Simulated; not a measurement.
The parent structure is ZnSe in the zinc blende structure (space group F-43m, No. 216; a = 5.733 Å).

(Cell as relaxed with PBE.)

Levels (PAW, earlier PAW set): PBE (420 eV, without spin-orbit coupling); r2SCAN (500 eV, no SOC).

Each level relaxes its own structure.

| base | PBE | r2SCAN |
|---|---|---|
| volume per atom | 23.55 Å³ | 22.74 Å³ |
| lattice parameter a | 5.733 Å | 5.666 Å |
| band gap | 1.15 eV | 1.86 eV |

The change: electrons 1.0×10^22 cm⁻³, on a uniform background at fixed cell.

| quantity | PBE | r2SCAN |
|---|---|---|
| shift of the gap caused by the change | -0.15 eV | (withheld) |
| valley order (the lowest conduction-band minima on the path, energy above the VBM, named in the base's zone) | Γ 0.99 eV; L along ⟨111⟩ 2.34 eV | (withheld) |

### Question
Predict the r2SCAN column.

### Answer

- shift of the gap caused by the change, r2SCAN: -0.16 eV
- valley order (the lowest conduction-band minima on the path, energy above the VBM, named in the base's zone), r2SCAN: Γ 1.70 eV; L along ⟨111⟩ 2.90 eV; X along ⟨100⟩ 3.11 eV

Both levels put Γ lowest and L next; X is listed only for r2SCAN. Neither level is exact; r2SCAN is the comparison here, not a measurement.

Carriers are added with a uniform compensating background; total energy and stress of such cells depend on the potential's zero and are not compared; many-body gap narrowing is missing at this level. Stability against distortions was not tested.
